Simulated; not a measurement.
GaAs under load (space group I-4m2), r2SCAN with spin-orbit coupling, rigid bands. Condition of this run: uniaxial stress along [001] of 6 GPa (compression positive) (the target of the relaxation). Band gap 0.39 eV, N_c = 1.01e19 cm⁻³ and N_v = 2.00e18 cm⁻³ at 300 K, conductivity masses along x (a = (0.00, 2.93, 2.56) Å; b = (2.93, 0.00, 2.56) Å; c = (2.93, 2.93, 0.00) Å) of 0.224 mₑ (electrons) and 0.345 mₑ (holes). Take k_BT = 0.02585 eV.

A film of it is 8 nm thick, with its normal along the direction named. Estimate the confinement energies in an infinite well.

ħ²π²/(2m t²) = 0.376 eV·nm²/(m/mₑ × t²) gives 26.2 meV for electrons and 17.0 meV for holes, so the gap would widen to about 0.43 eV. Finite barriers and nonparabolic bands lower this, and with several valleys or bands the heaviest mass along the normal sets the lowest level, not this average.

What built-in voltage has an abrupt junction with N_A = 1e16 and N_D = 1e18 cm⁻³, all dopants ionised?

V_bi = E_g/e − (k_BT/e) ln(N_c N_v/(N_A N_D)) = 0.39 − 0.02585 × 7.61 = 0.19 V, for the computed gap.

Find the intrinsic carrier density and the intrinsic Fermi level.

n_i = √(N_c N_v) exp(−E_g/2k_BT) = 4.49e18 × exp(−7.54) = 2.4e15 cm⁻³. The level lies (k_BT/2) ln(N_v/N_c) = -21 meV from mid-gap (positive towards the conduction band). Each 0.1 eV added to the gap lowers n_i by a factor of 6.9.

Rigid bands with the computed gap; masses take one relaxation time for all states. Geometry: cell and atoms relaxed with PBEsol.
